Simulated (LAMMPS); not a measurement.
Quenches at 1e+14 K/s across the composition of Ag (fcc) with a share x of Ag sites Pt; each row starts from its own melt temperature.

Method: classical MD, pair style eam, the elements' _u3.eam files (universal-3 set of Foiles, Baskes and Daw), run in LAMMPS.

```json
[
 {"x": "0.25", "density": "12.7 g/cm³ (one sample)", "state": "glass"},
 {"x": "0.5", "density": "15.5 g/cm³ (one sample)", "state": "glass"},
 {"x": "0.75", "density": "18.3 g/cm³ (one sample)", "state": "glass"}
]
```
